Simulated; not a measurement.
Time series of an NVE run of PbTiO3 (tetragonal perovskite), cell Ti18Pb18O54, begun in the crystal structure [in the run: it stayed crystalline; density 6.99 g/cm³, volume +14 % from the start crystal's; under uneven stress (diagonal components 1.0 GPa apart); cell edges 0, -1, +15 % from the start crystal's; besides heat or pressure, so large a change may be the level's miss, or another phase or state]. Calculation: PBE (plane waves, PAW). Free energies are counted from the first row's. On the run's last frame a denser k-mesh moved the forces by 0.023 eV/Å rms, the static pressure by -0.10 GPa and the free energy by -4 meV/atom, which is about how far such values are converged.

```
t (fs)  F − F0 (eV)  E_kin (eV)  P (GPa)  gap at the supercell's Γ (eV)
------  -----------  ----------  -------  -----------------------------
0.0           0.000       8.700     0.10                           2.13
18.0          0.525       8.178     0.09                           2.01
36.0          0.683       8.020    -0.64                           1.94
54.0         -0.031       8.733     0.14                           2.26
72.0          0.421       8.282    -0.49                           1.91
90.0          0.431       8.268     0.24                           2.32
108.0         0.557       8.145     1.17                           2.15
126.0        -0.604       9.305     0.16                           2.29
144.0         0.184       8.518     0.23                           2.29
162.0         0.863       7.840     0.56                           2.27
180.0        -0.047       8.746     0.05                           2.14
198.0        -0.287       8.988     0.28                           2.32
216.0        -1.097       9.795    -0.29                           2.03
234.0        -0.288       8.989    -0.14                           2.05
252.0        -0.508       9.208    -0.23                           2.30
270.0         1.108       7.598     0.19                           2.30
288.0        -0.419       9.118     0.59                           2.23
306.0         0.939       7.764    -0.09                           2.16
324.0         0.891       7.811     0.54                           2.01
342.0        -0.152       8.850    -0.38                           2.18
360.0        -0.528       9.228    -0.92                           2.25
378.0        -0.980       9.679    -0.25                           2.29
396.0         1.501       7.204    -0.26                           2.18
414.0         0.213       8.487     0.62                           2.30
432.0        -0.077       8.779     0.34                           2.23
450.0         0.842       7.860     0.47                           2.20
468.0        -0.125       8.822     0.65                           2.21
486.0        -0.445       9.143    -0.39                           2.14
504.0         0.363       8.335     0.32                           2.03
522.0         0.328       8.372    -0.38                           2.15
540.0        -0.859       9.558    -0.45                           2.03
558.0        -0.462       9.163     0.56                           2.09
576.0         0.326       8.376    -0.33                           1.96
594.0         0.057       8.642     0.14                           2.08
612.0         0.063       8.637    -0.07                           2.22
630.0         0.093       8.609    -0.49                           2.09
648.0        -0.823       9.522     0.34                           2.12
666.0         0.603       8.099    -0.38                           1.84
684.0        -0.037       8.736    -0.14                           2.22
702.0         0.640       8.061     0.07                           2.13
720.0         0.814       7.886    -0.09                           2.23
738.0         0.074       8.626    -0.06                           2.27
756.0        -0.366       9.067    -0.40                           2.18
774.0        -0.348       9.049    -0.47                           2.15
792.0        -0.428       9.128     0.30                           2.34
810.0        -0.194       8.894     0.08                           2.15
828.0         0.174       8.525     0.37                           2.16
846.0         1.308       7.392     1.20                           2.24
864.0         0.079       8.622    -0.41                           2.30
882.0         0.126       8.580     0.06                           2.34
900.0        -0.157       8.858    -0.50                           2.21
918.0         0.995       7.706    -0.17                           2.18
936.0         0.063       8.634     0.79                           2.29
954.0         0.053       8.647    -0.51                           2.19
972.0        -0.122       8.820     0.55                           2.27
990.0         0.818       7.883     0.99                           2.12
1008.0        0.432       8.269    -0.37                           2.21
1026.0       -0.231       8.927     0.62                           2.09
1044.0       -0.276       8.972    -0.02                           2.11
1062.0        0.448       8.253     0.01                           2.17
1080.0       -0.002       8.703     0.78                           2.19
1098.0        0.552       8.152    -0.69                           2.33
1116.0       -1.432      10.127    -0.83                           2.26
1134.0        0.402       8.299    -0.37                           2.06
1152.0        0.208       8.495    -0.20                           2.13
1170.0       -0.544       9.241     0.91                           2.22
1188.0        0.267       8.431     0.38                           2.07
1206.0       -0.328       9.027     0.93                           2.14
1224.0        0.460       8.243     0.55                           2.12
1242.0       -0.101       8.800     0.88                           2.10
1260.0        0.093       8.608     0.42                           2.12
1278.0       -0.441       9.137    -0.04                           2.29
1296.0        0.087       8.613     0.04                           1.89
1314.0        0.696       8.007     0.36                           2.08
1332.0        1.201       7.503    -0.01                           2.15
1350.0       -0.661       9.358    -1.16                           2.15
1368.0        0.131       8.570    -1.01                           2.15
1386.0       -0.135       8.834    -0.33                           2.34
1404.0        0.308       8.395    -0.92                           1.94
```

Question: Estimate the mean temperature and pressure of the run and judge its energy conservation.

Answer: With 3N − 3 = 267 degrees of freedom, T = 2⟨E_kin⟩/((3N − 3)k_B) = 747 ± 1 K over all steps; mean pressure 0.04 ± 0.02 GPa; F + E_kin drifts by -0.01 meV/atom per ps, negligible against the kinetic energy of 96 meV/atom. The gap at the supercell's Γ point averages 2.16 eV.
